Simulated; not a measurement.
**A computed series for hypothetical R-3m KTlS2: pressure series**

The reference is KTlS2 (space group R-3m, No. 166; a hypothetical phase, not in the database extracts checked).

```
CELL_PARAMETERS angstrom
      1.99193     1.15004     7.23582
     -1.99193     1.15004     7.23582
      0.00000    -2.30008     7.23582
ATOMIC_POSITIONS crystal
  Tl 0.00000 0.00000 0.00000
  K  0.50000 0.50000 0.50000
  S  0.26570 0.26570 0.26570
  S  0.73430 0.73430 0.73430
```

Cell and atoms are relaxed at each pressure.

Calculations: PBEsol (PAW, no spin-orbit coupling).

Two rows of this table had their results exchanged by mistake.

| pressure | volume per atom (Å³) | shortest distance (Å) | band gap |
|---|---|---|---|
| pressure −2 GPa | 26.25 | 2.761 | 0.72 eV |
| pressure −1 GPa | 22.80 | 2.678 | 1.15 eV |
| pressure 0.9 GPa | 24.37 | 2.717 | 0.95 eV |
| pressure 2.1 GPa | 23.77 | 2.702 | 1.03 eV |
| pressure 4.5 GPa | 25.50 | 2.744 | 0.81 eV |
| pressure 9 GPa | 21.42 | 2.641 | 1.18 eV |
| pressure 15 GPa | 20.10 | 2.603 | 1.22 eV |
| pressure 22.5 GPa | 18.89 | 2.566 | 1.28 eV |
| pressure 30 GPa | 17.97 | 2.536 | 1.34 eV |

### Question
Which two?

### Answer
The rows for pressure −1 GPa and pressure 4.5 GPa: the volume has to fall steadily with pressure, so 25.50 Å³ belongs to pressure −1 GPa and 22.80 Å³ to pressure 4.5 GPa.

Spin-orbit coupling, missing from the scalar runs, can matter with Tl. Load acts through the strain it causes; cell and atoms are relaxed under it. No phonon test of stability was made. Competing high-pressure phases were not computed.
